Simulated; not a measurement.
## Cl on the 1x1 (100) surface of monoclinic ZrO2 (cut with top plane 2 O), one in a 1x1 cell, started at the site 'top O'

Host crystal: monoclinic ZrO2, with a band gap (PBE, scalar-relativistic without spin-orbit coupling).

The numbers are results of r2SCAN, at the PBE geometry and the start's symmetry (plane waves to 500 eV, PAW), not measurements.

Model: 25-atom slab, 9.4 Å thick at the start under the adsorbate (thin: gaps and levels are the slab's own), 4x4x1 mesh, Fermi-Dirac 0.01 eV, dipole correction, single point; no symmetry held, on the structure that PBE left; spin-polarised, ending with about 1.0 μB a cell; orders that need a larger cell were not tried, no spin-orbit, no U, no dispersion correction. The program's check for a lower electronic state was not made. At the end it is bonded to 2 Zr. In PBE this state lies 0.08 eV over the lowest of the starts that converged ('bridge O-O (span 5.2 Å)').

| Quantity | Value |
|---|---|
| adsorption energy against ½ Cl2(g) at the same level | 0.002 eV |
| gap of the slab on its k-mesh | 0.19 eV |
| highest filled level below the top vacuum level | 8.41 eV |
| change of the step from the bottom to the top vacuum level, against the clean slab | 0.83 eV |
| height of the binding atom over the mean of the host atoms within 0.3 Å of the top one | 1.278 bohr |
| magnetic moment of the cell | 1.00 μB |
| nearest host atoms of the binding atom | O at 2.65 Å, Zr at 2.78 Å, Zr at 2.78 Å |
| caution | the clean host was not checked against rearrangement in a larger or rattled cell |
| note | in the relaxation the adsorbate left its starting site by 2.4 Å |
| cost | roughly 7 core-minutes |

A negative adsorption energy means that the adsorbate is more stable on the surface than in its reference.
